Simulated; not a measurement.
Response to strain and stress in Zr3N4

Take Zr₃N₄ (space group I-43d, No. 220) as the base.

```yaml
crystal:
  lattice:
    - [-3.39128, 3.39128, 3.39128]
    - [3.39128, -3.39128, 3.39128]
    - [3.39128, 3.39128, -3.39128]
  atoms:
    - { symbol: Zr, position: [0.87500, 0.12500, 0.75000] }
    - { symbol: Zr, position: [0.62500, 0.37500, 0.25000] }
    - { symbol: Zr, position: [0.75000, 0.87500, 0.12500] }
    - { symbol: Zr, position: [0.25000, 0.62500, 0.37500] }
    - { symbol: Zr, position: [0.12500, 0.75000, 0.87500] }
    - { symbol: Zr, position: [0.37500, 0.25000, 0.62500] }
    - { symbol: N, position: [0.63394, 0.63394, 0.63394] }
    - { symbol: N, position: [0.36606, 0.50000, 0.00000] }
    - { symbol: N, position: [0.50000, 0.00000, 0.86606] }
    - { symbol: N, position: [0.00000, 0.36606, 0.50000] }
    - { symbol: N, position: [0.86606, 0.50000, 0.00000] }
    - { symbol: N, position: [0.13394, 0.13394, 0.13394] }
    - { symbol: N, position: [0.00000, 0.86606, 0.50000] }
    - { symbol: N, position: [0.50000, 0.00000, 0.36606] }
```

Cartesian axes are those of the cell as printed.

Strains are applied to the cell and any free atomic positions relax; under biaxial strain the out-of-plane vector relaxes too; under stress the whole cell relaxes.

Method: PBE (plane waves to 420 eV, PAW, no SOC).

Candidates:
(a) uniaxial stress, 0.5 GPa compression along x
(b) uniaxial strain ε_xx = +0.78 %
(c) biaxial strain −4.66 %, plane normal [001], relaxed out of plane
(d) biaxial strain +2.61 %, plane normal [001], relaxed out of plane

Notes on the quantities. energy relative to the base: free energy F.

Question: Order them by energy relative to the base, highest first.

Answer: (c) biaxial strain −4.66 %, plane normal [001], relaxed out of plane (+76 meV/atom), (d) biaxial strain +2.61 %, plane normal [001], relaxed out of plane (+15 meV/atom), (b) uniaxial strain ε_xx = +0.78 % (+0.7 meV/atom), (a) uniaxial stress, 0.5 GPa compression along x (0.0 meV/atom)

Beyond what the load breaks, stability against distortions was not tested.

The program is a quantum-chemistry and plane-wave code.
